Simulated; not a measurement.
What Mo on a S site (antisite), symmetric start does to MoS2

Take an 18-atom supercell of MoS2 in the 2H-MoS2 type structure (space group P6_3/mmc, No. 194; a = 3.149 Å, c = 12.090 Å; layered, stacked along the Cartesian z axis) at its relaxed geometry as the base.

It is then changed as follows: a neutral Mo on a S site (antisite), symmetric start, atoms relaxed at fixed cell.

Calculations: Kohn–Sham DFT with the PBE-D3(BJ) functional, run with PAW and 420 eV plane waves, no SOC. Settings: 5×5×5 k-points, 0.01 eV Fermi–Dirac smearing.

The pressure goes from zero to -0.8 GPa and the gap of the supercell changes from 0.82 eV to zero. The total moment of the cell comes out as 2.0 μB and the largest displacement of a host atom from its site in the perfect cell is 0.03 Å. The shift of the substituted atom off its lattice site comes out as 0.43 Å.

Final structure:

```yaml
crystal:
  lattice:
    - [4.72406, -2.72744, 0.00000]
    - [0.00000, 5.45488, 0.00000]
    - [-1.57469, -2.72744, 12.09029]
  atoms:
    - { symbol: Mo, position: [0.08394, 0.50122, 0.25183] }
    - { symbol: Mo, position: [0.75111, 0.83555, 0.25332] }
    - { symbol: Mo, position: [0.41776, 0.16885, 0.25328] }
    - { symbol: Mo, position: [0.57821, 0.83460, 0.75188] }
    - { symbol: Mo, position: [0.25062, 0.16216, 0.75188] }
    - { symbol: Mo, position: [0.92305, 0.50700, 0.75188] }
    - { symbol: Mo, position: [0.19569, 0.72472, 0.58707] }
    - { symbol: S, position: [0.87341, 0.08015, 0.62022] }
    - { symbol: S, position: [0.54007, 0.41347, 0.62021] }
    - { symbol: S, position: [0.37550, 0.41534, 0.12290] }
    - { symbol: S, position: [0.04089, 0.74972, 0.12290] }
    - { symbol: S, position: [0.70651, 0.08074, 0.12290] }
    - { symbol: S, position: [0.45942, 0.58850, 0.38283] }
    - { symbol: S, position: [0.12766, 0.92042, 0.38283] }
    - { symbol: S, position: [0.79575, 0.25674, 0.38283] }
    - { symbol: S, position: [0.29363, 0.92059, 0.88088] }
    - { symbol: S, position: [0.96007, 0.25348, 0.88022] }
    - { symbol: S, position: [0.62671, 0.58676, 0.88014] }
```

The magnetic state is the one reached from the starting moments; the real material's order can differ, and small cells can't hold many antiferromagnetic ones. In so small a cell the defect repeats every few ångströms: this is an ordered compound, not a dilute defect. The defect started on the symmetric site and kept its symmetry, so it may sit on a saddle. Gaps under 0.05 eV, about the width of the smearing, are given as zero. The defect cell is spin-polarised and ends with 2.0 μB. The program warned that a D3 coordination switch lies within reach, so dispersion energies are less smooth here.
